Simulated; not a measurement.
Terminations of the (000-1) surface of 4H silicon carbide (C plane on top), measured from the surface 'H on every top atom'. Atoms come from or go to: B: alpha boron, C: graphite, H: ½ H2(g), O: ½ O2(g), Sb: rhombohedral Sb, Si: silicon, Sn: beta tin. ΔE is the energy of forming the row's surface from that one (negative: more stable at these reservoirs); the vacuum level's shift is aligned on the shared bottom. No zero-point or thermal terms. These are constructed structures in small cells; real faces may alloy, dewet or reconstruct in larger ones, and not all known structures of the face are among them. Slabs of about 11 Å, Fermi-Dirac smearing of 0.025 eV. Bottom of the slabs: H caps. Relaxed from the named starts with such symmetry as they have, on meshes of like density; energies extrapolated to zero smearing; spin only where a row says so; no spin-orbit coupling, no U. Brackets mark spin-polarised runs, whose order is one that fits the cell. Where a second, spin-polarised start was run, the lower counts. A dash marks a value that is undefined for that row (no clear gap, or no work function of a gapped slab) or was not read reliably on its mesh.

These are PBE (plane waves to 420 eV, PAW) values and carry that method's errors.

| surface | atoms added per 1x1 | ΔE per 1x1 (eV) | slab gap (eV) | shift of the vacuum level (eV) | work function (eV) |
|---|---|---|---|---|---|
| (√3x√3)R30° Sb adatom at H3 | -1 H, +0.333 Sb | [?] | 1.73 | 0.36 | – |
| 2x2 Si adatom at T1 | -1 H, +0.25 Si | 2.28 | – | 1.25 | 4.88 |
| (√3x√3)R30° Sn adatom at H3 [spin, 1.0 μB a cell] | -1 H, +0.333 Sn | 1.53 | – | 0.60 | – |
| (√3x√3)R30° B adatom at H3 | +0.333 B, -1 H | 1.73 | 1.90 | 2.35 | – |
| 2x2 C adatom at H3 | +0.25 C, -1 H | 2.47 | – | 2.19 | – |
| C trimer, 2x2 | +0.75 C, -1 H | 2.46 | – | 1.63 | – |
| OH on every top atom | +1 O | [?] | – | 1.79 | – |
| full Si adlayer on top sites [spin start, no net moment] | -1 H, +1 Si | 1.31 | – | 1.59 | – |
| 2x2 C vacancy [spin, 2.0 μB a cell] | -0.25 C, -1 H | [?] | – | 2.17 | – |
| CH3 on every top atom | +1 C, +2 H | 0.53 | – | – | – |
| (√3x√3)R30° Sn adatom at T4 [spin, 0.9 μB a cell] | -1 H, +0.333 Sn | 1.57 | – | 0.68 | – |
| 2x2 C adatom at T4 (3 C–C bonds formed) | +0.25 C, -1 H | 2.80 | – | 2.30 | – |

Question: Fill in the missing entries.

Answer: 
- (√3x√3)R30° Sb adatom at H3, ΔE per 1x1 (eV): 1.45
- OH on every top atom, ΔE per 1x1 (eV): -0.98
- 2x2 C vacancy [spin, 2.0 μB a cell], ΔE per 1x1 (eV): 2.10
